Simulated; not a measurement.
The reference is MoS2 (space group R3m, No. 160; layered, stacked along the Cartesian z axis).

```xyz
3
Lattice="1.5876 0.9166 6.1949 -1.5876 0.9166 6.1949 0.0000 -1.8332 6.1949" Properties=species:S:1:pos:R:3 pbc="T T T"
Mo     0.0000     0.0000     0.0001
S      0.0000     0.0000    13.9441
S      0.0000     0.0000    10.8349
```

Computed with r2SCAN+rVV10 (PAW, no SOC).

Carriers are added at fixed cell with a uniform background; the Fermi–Dirac width is that of 300 K.

One change was made to it. Results:

The gap between the host's bands shrinks by 0.01 eV, from 1.02 eV to 1.01 eV; the Fermi level relative to the doped band's edge (positive inside the band; to 0.05 eV) is +0.20 eV; the gap character changes from indirect, T → k = (0.143, 0.476, -0.191) in the run's primitive reciprocal basis to indirect, T → Γ–S₀ (56 % along).

**Question.** Name the change that was made.
(A) holes 3.0×10^21 cm⁻³
(B) holes 5.0×10^21 cm⁻³
(C) holes 2.0×10^21 cm⁻³
(D) holes 7.0×10^21 cm⁻³
(E) electrons 3.0×10^21 cm⁻³

**Answer.** E, electrons 3.0×10^21 cm⁻³. For comparison, the Fermi level from band edge in the other runs: holes 3.0×10^21 cm⁻³ gives +0.80 eV; holes 2.0×10^21 cm⁻³ gives +0.70 eV; holes 5.0×10^21 cm⁻³ gives +0.95 eV; holes 7.0×10^21 cm⁻³ gives +1.05 eV.

Carriers are added with a uniform compensating background; total energy and stress of such cells depend on the potential's zero and are not compared; many-body gap narrowing is missing at this level. Stability against distortions was not tested.
